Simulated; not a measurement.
Band offset of AlP/GaP (001) on AlP by the potential line-up, from a (001) superlattice of 6 double layers of AlP and 14 of GaP (both in the zinc blende type), in-plane lattice that of AlP; the cell holds Al6P20Ga14. Offsets are the edge of GaP less that of AlP.

Levels used, each named beside its values: PBE (plane waves to 420 eV, PAW); HSE06 (plane waves to 420 eV, PAW); HSE06 with spin-orbit coupling (plane waves to 420 eV, PAW). Geometries and values that name no level are of the first. Values not marked SOC have no spin–orbit coupling; PBE gaps are too small against experiment. Its k-point mesh 6×6×1, Fermi–Dirac width 0.01 eV. HSE06 ran on meshes of its own (4×4×1, 5×5×4); its edges and gaps are taken over the mesh and over extra points off it, mostly where PBE has its edges.

```json
[
 {"quantity (eV)": "valence edge over the bulk's mean potential (HSE06)", "AlP": "2.187", "GaP": "2.930"},
 {"quantity (eV)": "conduction edge over the same (HSE06)", "AlP": "4.504", "GaP": "5.255"}
]
```

In the superlattice the mean electrostatic potential energy in GaP lies -0.209 eV against that in AlP (PBE).

### Question
Work out the offsets and the type of alignment.

### Answer
Valence: 2.930 − (2.187) + (-0.209) = +0.53 eV. Conduction: 5.255 − (4.504) + (-0.209) = +0.54 eV. The junction is type II (staggered).
